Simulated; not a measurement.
Start of a relaxation of (Sb,As) alloy cell AsSb (arsenic (A7) type start):

```
CELL_PARAMETERS angstrom
      8.10895     4.68170     3.76711
     -8.10895     4.68170     3.76711
      0.00000    -9.36341     3.76711
ATOMIC_POSITIONS crystal
  As 0.23391 0.48391 0.98391
  Sb 0.23391 0.73391 0.73391
  Sb 0.23391 0.98391 0.48391
  Sb 0.48391 0.23391 0.98391
  Sb 0.23391 0.23391 0.23391
  Sb 0.48391 0.48391 0.73391
  As 0.48391 0.73391 0.48391
  As 0.73391 0.98391 0.98391
  As 0.48391 0.98391 0.23391
  As 0.73391 0.23391 0.73391
  Sb 0.73391 0.48391 0.48391
  Sb 0.98391 0.73391 0.98391
  As 0.73391 0.73391 0.23391
  Sb 0.98391 0.98391 0.73391
  As 0.98391 0.23391 0.48391
  Sb 0.98391 0.48391 0.23391
  As 0.76609 0.01609 0.51609
  Sb 0.76609 0.26609 0.26609
  As 0.76609 0.51609 0.01609
  Sb 0.01609 0.76609 0.51609
  Sb 0.76609 0.76609 0.76609
  As 0.01609 0.01609 0.26609
  As 0.01609 0.26609 0.01609
  Sb 0.26609 0.51609 0.51609
  Sb 0.01609 0.51609 0.76609
  As 0.26609 0.76609 0.26609
  As 0.26609 0.01609 0.01609
  As 0.51609 0.26609 0.51609
  As 0.26609 0.26609 0.76609
  As 0.51609 0.51609 0.26609
  Sb 0.51609 0.76609 0.01609
  Sb 0.51609 0.01609 0.76609
```

Method: PBE+D3(BJ) (plane waves to 420 eV, PAW). Spin–orbit coupling is left out. Its k-point mesh 4×4×4, Fermi–Dirac width 0.05 eV.

Held fixed: nothing of the cell; free forces relaxed under 0.03 eV/Å.

Task: What does it relax into, and how much energy is released?

Result: The energy falls by 2.670 eV, and the end has space group P1.

```
CELL_PARAMETERS angstrom
      8.09933     4.66543     3.55320
     -8.14185     4.70141     3.59999
      0.00991    -9.35932     3.56726
ATOMIC_POSITIONS crystal
  As 0.22848 0.46436 0.97915
  Sb 0.23754 0.74166 0.74161
  Sb 0.23931 0.99031 0.47405
  Sb 0.47805 0.23491 0.98893
  Sb 0.22869 0.22770 0.22891
  Sb 0.48902 0.47280 0.74038
  As 0.48430 0.73480 0.46482
  As 0.73238 0.98413 0.98837
  As 0.47309 0.98084 0.23191
  As 0.73233 0.22699 0.71581
  Sb 0.72563 0.48502 0.48284
  Sb 0.98403 0.73701 0.99984
  As 0.72599 0.72046 0.23145
  Sb 0.98441 0.00145 0.73742
  As 0.98308 0.22252 0.48259
  Sb 0.98938 0.48668 0.22689
  As 0.77213 0.03300 0.51778
  Sb 0.76873 0.25381 0.26522
  As 0.76060 0.52528 0.02938
  Sb 0.00548 0.76457 0.50468
  Sb 0.75553 0.76827 0.76640
  As 0.01168 0.02402 0.27102
  As 0.02316 0.26964 0.01164
  Sb 0.27459 0.52094 0.50828
  Sb 0.01185 0.50127 0.76818
  As 0.28179 0.77390 0.26730
  As 0.27232 0.01024 0.02538
  As 0.52553 0.26130 0.52357
  As 0.26127 0.26813 0.77438
  As 0.51821 0.53033 0.26654
  Sb 0.51732 0.76985 0.02310
  Sb 0.52412 0.01381 0.76217
```
